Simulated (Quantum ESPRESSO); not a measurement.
# Several settings converged on a (001) slab of NaBr (cut from a parent of space group no. 225; 4 atoms in the cell)

```xyz
4
Lattice="4.2003 0.0000 0.0000 -4.2003 4.2003 0.0000 0.0000 0.0000 16.9700" Properties=species:S:1:pos:R:3 pbc="T T T"
Br    -2.1002     2.1002     9.9700
Br     0.0000     0.0000     7.0000
Na     0.0000     0.0000     9.9700
Na    -2.1002     2.1002     7.0000
```

Base method: PBE, GBRV 1.5 ultrasoft (PBE) pseudopotentials (plane waves; Quantum ESPRESSO).

Base settings: ecutwfc = 40 Ry; ecutrho = 200 Ry; occupations = smearing; smearing = fd; degauss = 0.00147 Ry; potentials = {Br: br_pbe_v1.4.uspp.F.UPF, Na: na_pbe_v1.5.uspp.F.UPF}; K_POINTS = automatic 4 4 1 0 0 0; conv_thr = 1e-09 Ry; mixing_beta = 0.4.

The count of work is k-points × plane waves × bands × iterations; it is no time. Core times come from one kind of shared machine, to one figure; runs under 30 s give none.

**The vacuum**

The mesh stays at the base's, so the ladder's end is converged at best in this setting alone.

Only quantities that move along the ladder and can be compared are tabulated.

```csv
vacuum between outermost atoms (Å),free energy less the last step's (meV/atom),largest difference of a force vector from the last step's (eV/Å),gap on the mesh (eV),count of work / last,core time / last (rough)
3.0,-28.60,0.178,4.171,0.15,–
5.0,-6.01,0.028,3.901,0.24,–
7.0,-0.28,0.001,4.032,0.27,0.3
10.0,0.00,0.000,4.207,0.36,0.2
14.0,0.00,0.001,4.242,0.51,0.4
20.0,0.00,0.001,4.245,0.63,0.6
30.0,0.00,0.000,4.245,1.0,1
```

At 3.0 Å the vacuum is about one layer spacing of the crystal, so the slabs join up and that row is nearly bulk NaBr, not a slab with free faces. The mesh has only one k-point along the normal, which is too few once the slabs interact, so the energies and forces at 3.0 and 5.0 Å mix a sampling error with the effect of the vacuum.

Smallest vacuum between outermost atoms (Å) that holds the forces within 0.02 eV/Å of the last step, with all finer ones: 7.0, at 0.27 of the last step's count of work and about 0.3 of the last step's time; the step before is off by 0.028 eV/Å.

Smallest vacuum between outermost atoms (Å) that holds the gap on the mesh within 0.01 eV of the last step, with all finer ones: 14.0, at about 0.4 of the last step's time; the step before is off by 0.038 eV.

Smallest vacuum between outermost atoms (Å) that holds the free energy within 2 meV/atom of the last step, with all finer ones: 7.0, at 0.27 of the last step's count of work and about 0.3 of the last step's time; the step before is off by 6.0 meV/atom.

**The plane-wave cutoff**

Moved along: ecutrho.

The mesh stays at the base's, so the ladder's end is converged at best in this setting alone.

Only quantities that move along the ladder and can be compared are tabulated.

```csv
ecutwfc,free energy less the last step's (meV/atom),largest difference of a force vector from the last step's (eV/Å),gap on the mesh (eV),count of work / last,core time / last (rough)
20 Ry,2580.94,0.030,4.177,0.11,–
24 Ry,638.24,0.006,4.220,0.15,–
28 Ry,130.57,0.001,4.241,0.19,0.2
34 Ry,9.23,0.001,4.243,0.28,0.3
40 Ry,3.76,0.000,4.242,0.35,0.3
48 Ry,2.28,0.000,4.241,0.47,0.5
80 Ry,0.00,0.000,4.238,1.0,1
```

State of the free energy at the end of the ladder: still drifting one way, by 3.8 meV/atom over the last two steps, so the last step is no safe reference.

Coarsest ecutwfc that holds the forces within 0.005 eV/Å of the last step, with all finer ones: 28 Ry, at 0.19 of the last step's count of work and about 0.2 of the last step's time; the step before is off by 0.006 eV/Å.

Coarsest ecutwfc that holds the gap on the mesh within 0.01 eV of the last step, with all finer ones: 28 Ry, at 0.19 of the last step's count of work and about 0.2 of the last step's time; the step before is off by 0.018 eV.

On the base run: the starting cell has typed, rounded lattice constants, without a prior relaxation at this level. The slab is cut from that crystal, and its faces are unrelaxed. Its lattice was rescaled by up to half a per cent. Spin polarisation is off, which suits this closed-shell salt; a gap of a slab can lie between surface states.

Left out of this page: 1 run of the series outside the window shown, repeating another row's setting, or not comparable.
